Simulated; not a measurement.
The parent structure is GaP in the zinc blende structure (space group F-43m, No. 216; a = 5.506 Å). Axes: x, y, z lie along the cube axes.

Structures relaxed with plane-wave PAW DFT at the PBE level (unnamed code 420 eV), no spin-orbit coupling.

Base:

Simulated powder pattern, Cu Kα, λ = 1.54184 Å (kinematic, ideal powder, no thermal factors, no anomalous dispersion; the 8 strongest lines at most, above 2 %, up to 2θ = 90°):

```tsv
2θ (°)	I/Imax (%)	hkl
28.07	100	(111)
32.52	14	(200)
46.66	61	(220)
55.34	43	(311)
68.12	9.5	(400)
75.22	17	(331)
77.54	4.4	(420)
86.62	20	(422)
```

After one change:

Simulated powder pattern, Cu Kα, λ = 1.54184 Å (kinematic, ideal powder, no thermal factors, no anomalous dispersion; the 8 strongest lines at most, above 2 %, up to 2θ = 90°):

| 2θ (°) | I/Imax (%) |
|---|---|
| 27.93 | 100 |
| 32.52 | 9.5 |
| 46.30 | 41 |
| 46.66 | 20 |
| 54.62 | 15 |
| 55.26 | 28 |
| 74.61 | 11 |
| 86.35 | 13 |

Q: Which change produced these results?
A) uniaxial strain ε_zz = +1.50 %
B) uniaxial strain ε_zz = +2.00 %
C) uniaxial strain ε_zz = +2.50 %
D) uniaxial strain ε_zz = +3.00 %

A: A, uniaxial strain ε_zz = +1.50 %. Its volume per atom is 21.18 Å³ against 20.86 Å³, and its space group is I-4m2 (No. 119).

Stability against distortions was not tested.
